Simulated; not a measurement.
Input:

```
As
1.0
    3.53298     0.00000     0.00000
   -1.76649     3.05965     0.00000
    0.00000     0.00000    17.27314
As
2
Direct
  0.66667   0.33333   0.54084
  0.33333   0.66667   0.45916
```

All values below come from PBE, rigid bands (plane waves, PAW, scalar-relativistic). Condition of this run: biaxial strain -2 %. Cell: cell and atoms relaxed with PBE, then loaded as said.

Problem. What conductivity effective mass do dilute electrons have at 300 K?

Solution. 0.22 mₑ.

Problem. And the band gap?

Solution. 1.41 eV at this level; semilocal functionals usually fall short of the measured gap.

Rigid bands, one relaxation time for all states, no polarons. Spin-orbit coupling is left out; where it splits the top of the valence band it changes the hole mass and lowers the gap.
